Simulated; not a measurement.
# What uniaxial strain ε_zz = −1.00 % does to HfO2

The parent structure is HfO2 in the fluorite structure (space group Fm-3m, No. 225; a = 5.044 Å). Axes: x, y, z lie along the cube axes.

The change: the cell is compressed by 1.00 % along z with no lateral relaxation, atoms relaxed at fixed cell.

Level of theory: PBEsol, PAW, cutoff 420 eV, no spin-orbit coupling. Γ-centred 11×11×11 mesh, Fermi–Dirac width 0.05 eV.

The volume per atom drops by 0.107 Å³, from 10.69 Å³ to 10.59 Å³ and the shortest interatomic distance drops by 0.007 Å to 2.177 Å. The energy rises by 2.0 meV/atom and the pressure (mean of the normal stresses, compression positive) goes from zero to 2.72 GPa. The band gap decreases by 0.054 eV, from 3.69 eV to 3.63 eV and the gap character is direct at M. The electron mass changes from 1.1 mₑ along k, 0.70 mₑ across (at X) to 1.1 mₑ along k, 0.69 mₑ across (at X) and the hole mass comes out as 0.28 mₑ along k, 2.8 mₑ across (at X). The stress (xx, yy, zz, yz, xz, xy; compression positive) is (1.14, 1.14, 5.89, 0.00, 0.00, 0.00) GPa.

Final structure:

```
HfO2
1.0
    0.00000     2.52188     2.49666
    2.52188     0.00000     2.49666
    2.52188     2.52188     0.00000
Hf O
1 2
Direct
  0.00000   0.00000   0.00000
  0.25000   0.25000   0.25000
  0.75000   0.75000   0.75000
```

Spin-orbit coupling, missing from the scalar runs, can matter with Hf. Effective masses come from finite differences of ±0.01 Å⁻¹. Along k means along the line from Γ to the band edge. No phonon test of stability was made. This is not the structure that HfO2 has at room temperature and ambient pressure. k-point labels follow each cell's own Brillouin zone.
